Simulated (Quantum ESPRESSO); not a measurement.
Band structure of a (100) slab of Be (cut from a parent of space group no. 194; 8 atoms in the cell).

```
CELL_PARAMETERS angstrom
      2.31506     0.00000     0.00000
      0.00000     3.65345     0.00000
      0.00000     0.00000    22.53790
ATOMIC_POSITIONS crystal
  Be 0.50000 0.75000 0.35496
  Be 0.00000 0.25000 0.38397
  Be 0.00000 0.75000 0.44198
  Be 0.50000 0.25000 0.47099
  Be 0.50000 0.75000 0.52901
  Be 0.00000 0.25000 0.55802
  Be 0.00000 0.75000 0.61603
  Be 0.50000 0.25000 0.64504
```

Computed with PBE, PSlibrary ultrasoft (PBE) pseudopotentials (plane waves; Quantum ESPRESSO 7.5).

Settings: ecutwfc = 40 Ry; ecutrho = 240 Ry; occupations = smearing; smearing = methfessel-paxton; degauss = 0.0147 Ry; potentials = {Be: Be.pbe-n-rrkjus_psl.1.0.0.UPF}; K_POINTS = automatic 11 7 1 0 0 0; conv_thr = 1e-10 Ry; mixing_beta = 0.3.

The starting cell comes from a database of computed structures (which also holds hypothetical and non-ambient phases and stackings), without a prior relaxation at this level. The slab is cut from that crystal, and its faces are unrelaxed. Its lattice was rescaled in the plane by a random factor within 2.5 % of one.

Levels in eV from the Fermi level, bands 5 to 12:
```
point      5      6      7      8      9     10    11    12
-----  -----  -----  -----  -----  -----  -----  ----  ----
Γ      -3.68  -2.95  -2.20  -0.07  -0.05   1.13  1.33  2.47
X      -2.66  -1.41  -0.37   0.76   2.81   2.81  3.18  3.51
S      -2.66  -2.66  -2.32  -2.32   2.23   2.23  2.33  2.33
Y      -5.28  -5.28  -2.67  -2.67  -0.38  -0.38  4.13  4.13
```

Bands cross the Fermi level along this path, so the cell is metallic at this level.
